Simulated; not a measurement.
An input for Rh3Ta (0 0 1) on silicon (0 0 1) (film strained to the substrate, faces as cut):

Input:
```yaml
crystal:
  lattice:
    - [3.867874, 0.0, 0.072618776]
    - [0.0, 3.867874, 0.170523756]
    - [1.510289927, 2.536303806, 26.370837065]
  atoms:
    - { symbol: Si, position: [1.019621288, 1.154830574, 0.080193413] }
    - { symbol: Si, position: [0.544055449, 1.235342284, 0.031330313] }
    - { symbol: Si, position: [0.469130372, 0.548429523, 0.184723154] }
    - { symbol: Si, position: [0.995465635, 0.602430025, 0.132749431] }
    - { symbol: Si, position: [0.916980632, 0.946133378, 0.288488855] }
    - { symbol: Si, position: [0.443632423, 0.997625172, 0.236557447] }
    - { symbol: Si, position: [0.362559302, 0.344498639, 0.392400966] }
    - { symbol: Si, position: [0.889915524, 0.395917049, 0.340425062] }
    - { symbol: Si, position: [0.809701889, 0.744291175, 0.496672105] }
    - { symbol: Si, position: [0.335924122, 0.794341713, 0.444392549] }
    - { symbol: Si, position: [0.25825196, 0.145396022, 0.60017485] }
    - { symbol: Si, position: [0.784823199, 0.194272248, 0.549281314] }
    - { symbol: Ta, position: [0.224263294, 0.57914788, 0.670977558] }
    - { symbol: Rh, position: [0.730960962, 0.093299478, 0.655832678] }
    - { symbol: Ta, position: [0.152360222, 0.44170122, 0.816440578] }
    - { symbol: Rh, position: [0.690164788, 0.515634778, 0.738358053] }
    - { symbol: Rh, position: [0.188992707, 0.013197991, 0.741488229] }
    - { symbol: Rh, position: [0.651947268, 0.942009125, 0.816162236] }
    - { symbol: Ta, position: [0.078122376, 0.300955807, 0.963671032] }
    - { symbol: Rh, position: [0.615741435, 0.372418782, 0.89054063] }
    - { symbol: Rh, position: [0.113377807, 0.867058436, 0.894599145] }
    - { symbol: Rh, position: [0.572349336, 0.791081245, 0.974503988] }
basis:
  ecutwfc: 420
  ecutrho_ratio: 4
  xc_grid: 2
kpoints:
  mp_grid: { grid: [8, 8, 1] }
hamiltonian:
  xc: pbe
  dispersion: none
  pseudopotentials: { kind: paw }
scf:
  n_extra_bands: 31
  occupations: { method: fermi_dirac, width: 0.05 }
output:
  forces: true
  stress: true
  eigenstates:
    kpoints:
      - [0, 0, 0]
      - [0.5, 0, 0]
      - [0, 0.5, 0]
      - [0.5, 0.5, 0]
    e_range: [-3.5, 3.5]
    localisation: true
relax:
  f_tol: 0.04
  max_steps: 70
  cell: { fix: [a, b, gamma], stress_tol: 0.3 }
```

The numbers are results of PBE (plane waves to 420 eV, PAW), not measurements. No spin–orbit coupling; the runs are not spin-polarised. Its k-point mesh 8×8×1, Fermi–Dirac width 0.05 eV.

### Question
What does the end of the output print (band table and long remarks left out, numbers rounded to eight decimals)?

### Answer
```
SCF converged after 6 iterations
Free energy (F): -82251.537614 eV
Harris-Foulkes:  -82251.537614 eV  (|F-HF|=1.16e-9)
Internal energy: -82251.486495 eV  (E = F + TS)
E sigma→0 (E₀):  -82251.512055 eV
Entropy (-TS):   -0.051119 eV (-2.324 meV/atom)
Fermi energy:    12.537011 eV
--- Per-component energies (eV) ---
  E_band       = -2029.163461
  E_kinetic    = 5599.853314
  E_local      = -184024.545263  (includes V_loc(G=0)·N_el)
  E_nonlocal   = 2830.125742
  E_hartree    = 89479.838114
  E_xc         = -2875.681623
  E_vxc        = -3129.600995  (∫ρ·V_xc dr)
  E_paw        = -56449.776642  (= ΣΔE_a)
  E_vpaw       = -2264.697824  (= ΣTr[D̂ρ^β])
  E_aug_tail   = 0.006710  (compensation charges beyond the density's cutoff)
  E_ewald      = 63188.693152
  E_smearing   = -0.051119  (= −TS)
  E_closure    = 0.000000  (closes the sum)
  Σ components = -82251.537614   (vs F -82251.537614, Δ=0.00e0)
--- Forces (eV/Å), atoms counted from 1 ---
  atom   1  Si     0.00081329     0.00102231     0.00254695
  atom   2  Si     0.00014596     0.00171510     0.00197686
  atom   3  Si     0.00129293    -0.00144421     0.00053785
  atom   4  Si     0.00059540     0.00036614     0.00000063
  atom   5  Si     0.00042539    -0.00497763    -0.00047292
  atom   6  Si    -0.00039940    -0.00111224     0.00049336
  atom   7  Si     0.00001871    -0.00011463     0.00057131
  atom   8  Si    -0.00104055    -0.00010490    -0.00168924
  atom   9  Si     0.00046102     0.00000305    -0.00221497
  atom  10  Si    -0.00080071    -0.00133753    -0.00546979
  atom  11  Si    -0.00061665     0.00052779    -0.00974898
  atom  12  Si    -0.00163965    -0.01331928     0.00781944
  atom  13  Ta    -0.00042500     0.00246984    -0.00000607
  atom  14  Rh    -0.00046762     0.00597772    -0.00379255
  atom  15  Ta     0.00015347     0.00356034     0.00058798
  atom  16  Rh    -0.00081786     0.00432492    -0.00156376
  atom  17  Rh    -0.00039283     0.00189725    -0.00047997
  atom  18  Rh    -0.00017528    -0.00044984    -0.00072744
  atom  19  Ta     0.00076037    -0.00056679     0.00113871
  atom  20  Rh     0.00092260     0.00021820     0.00728412
  atom  21  Rh     0.00033468     0.00105638     0.00096921
  atom  22  Rh     0.00085174     0.00028945     0.00223029
  max |Σ_I F_I| component: 9.00e-6 eV/Å
--- Stress (GPa, compression-positive) ---
        2.183970      -0.074754       0.027986
       -0.074754       0.801003       0.057451
        0.027986       0.057451       0.009159
  P = ⅓ Tr σ = 0.9980 GPa (9.980 kbar)
--- Relaxed structure (17 steps of the walk, 13 accepted, 1 SCFs on fresh bases) ---
  F+E_penalty+E_count = -82251.53761394 eV   max|allowed force component| = 1.332e-2 eV/Å   (the final SCF, on the basis selected at the relaxed cell)
  cell:  # Å, volume = 383.8013 Å³
    - [3.86796070, 0.00025844, 0.06784334]
    - [-0.00140417, 3.86368847, 0.24786505]
    - [1.48667425, 3.08083957, 25.90534447]
  atoms:
    - { symbol: Si, position: [1.01867456, 1.15799460, 0.08211574] }
    - { symbol: Si, position: [0.54534696, 1.22266680, 0.02897189] }
    - { symbol: Si, position: [0.46569968, 0.52958712, 0.18807187] }
    - { symbol: Si, position: [0.99237388, 0.59388679, 0.13474829] }
    - { symbol: Si, position: [0.91259678, 0.89952497, 0.29477814] }
    - { symbol: Si, position: [0.43926449, 0.96453850, 0.24142073] }
    - { symbol: Si, position: [0.35942432, 0.26969992, 0.40138686] }
    - { symbol: Si, position: [0.88607665, 0.33431471, 0.34809626] }
    - { symbol: Si, position: [0.80601940, 0.60269396, 0.50904975] }
    - { symbol: Si, position: [0.33314025, 0.70484191, 0.45469219] }
    - { symbol: Si, position: [0.26470114, 0.32828574, 0.58777077] }
    - { symbol: Si, position: [0.77436988, 0.01196799, 0.56717675] }
    - { symbol: Ta, position: [0.22977294, 0.67867871, 0.66136308] }
    - { symbol: Rh, position: [0.73306916, 0.17178727, 0.65456696] }
    - { symbol: Ta, position: [0.15501519, 0.48965605, 0.81021839] }
    - { symbol: Rh, position: [0.69434611, 0.58323848, 0.73194410] }
    - { symbol: Rh, position: [0.19377956, 0.08746656, 0.73315214] }
    - { symbol: Rh, position: [0.65515502, 0.99051875, 0.81002612] }
    - { symbol: Ta, position: [0.08057439, 0.30868077, 0.95860706] }
    - { symbol: Rh, position: [0.61599626, 0.39497746, 0.88798411] }
    - { symbol: Rh, position: [0.11600615, 0.89519501, 0.88798548] }
    - { symbol: Rh, position: [0.57693920, 0.79981048, 0.96583692] }
```

Cost: around 50 core-minutes (rough).
